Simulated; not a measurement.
## A computed series for ZrS2: response to strain

The parent structure is ZrS2 in the CdI2 type structure (space group P-3m1, No. 164; a = 3.578 Å, c = 5.540 Å; layered, stacked along the Cartesian z axis). Axes: x lies along a and z along c of the hexagonal cell.

Strains are applied to the cell and any free atomic positions relax; under biaxial strain the out-of-plane vector relaxes too.

Levels (PAW): PBEsol-D3(BJ) (420 eV, scalar-relativistic without spin-orbit coupling); r2SCAN (500 eV, no spin-orbit coupling); HSE06 (420 eV, no SOC).

Band gaps by level, all at the geometries relaxed with PBEsol-D3(BJ):

```tsv
case	PBEsol-D3(BJ)	r2SCAN	HSE06
base	0.29 eV	0.66 eV	1.09 eV
biaxial strain −0.84 %, plane normal [001], relaxed out of plane	0.22 eV	0.59 eV	1.01 eV
biaxial strain +2.31 %, plane normal [001], relaxed out of plane	0.47 eV	0.83 eV	1.29 eV
uniaxial strain ε_xx = −0.33 %	0.27 eV	0.63 eV	1.06 eV
uniaxial strain ε_yy = −2.11 %	0.15 eV	0.51 eV	0.92 eV
strain tensor (xx, yy, zz, yz, xz, xy) = (+1.59, +0.10, −0.96, −0.53, −0.08, −0.03) %	0.30 eV	0.67 eV	1.10 eV
```

Single points use the geometry relaxed with PBEsol-D3(BJ). HSE06 gaps are upper bounds (no full band path). No phonon test of stability was made. The gap of ZrS2 depends strongly on the level of theory: unstrained, it is 0.29 eV with PBEsol-D3(BJ) and 1.09 eV with HSE06.
